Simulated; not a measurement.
Consider the energy of the reaction as written. Reaction: cell B → cell A. Negative: the products are lower in energy.

Cell A: a sheet of composition Cu, 1 atom, square cell of 2.35 Å (5.5 Å²), symmetry P4/mmm, 0.0 Å thick under 16 Å of vacuum, in-plane vectors relaxed; planes from bottom to top: Cu; a model cell; spin state with PBE: run without spin, k-point mesh 26×26×1.
```xyz
1
Lattice="2.3526 0.0000 0.0000 0.0000 2.3526 0.0000 0.0000 0.0000 16.0000" Properties=species:S:1:pos:R:3 pbc="T T T"
Cu     0.0000     0.0000     8.0000
```

Cell B: a sheet of composition Cu laid out as a (111) plane of Cu (fcc, Fm-3m), 1 atom, hexagonal cell of 2.57 Å (5.7 Å²), symmetry P6/mmm, 0.0 Å thick under 16 Å of vacuum, in-plane vectors held at the crystal's; planes from bottom to top: Cu; all atoms within 0.5 Å of the crystal's sites, so no reconstruction; a model cell; spin state with PBE: run without spin, k-point mesh 22×22×1.
```xyz
1
Lattice="2.5667 0.0000 0.0000 -1.2833 2.2228 0.0000 0.0000 0.0000 16.0000" Properties=species:S:1:pos:R:3 pbc="T T T"
Cu     0.0000     0.0000     8.0000
```

All numbers come from an electronic-structure code, plane waves with PAW, the program's default PAW set, cutoff 420 eV, 500 eV for r2SCAN. The structures are at rest with PBE, within the held lattices; other levels are single points on them. Neutral cells; Fermi-Dirac smearing of at most 0.10 eV in the solids, energies taken to zero width. The lattices are those relaxed with PBE or held as stated, so at other levels the solids can be strained, which adds to the spread. A dispersion term (D3(BJ), or D4 for r2SCAN) was computed beside these levels and is taken off wherever the name lacks it. Static lattices, no vibrational contributions. The cells' k-point meshes differ in density, so the last digit is unsettled. Each cell holds one atom, so there are no inner positions to relax; larger cells, in which the sheets could buckle or reconstruct, weren't tried.

Question: What value does PBE give?

Answer: 0.23 eV, for cell B → cell A.

Question: How does the value move with the functional?

Answer: 
```csv
Level,value (eV),less PBE
r2SCAN,0.20,-0.03
```

The levels span only 0.03 eV, too little to tell them apart.
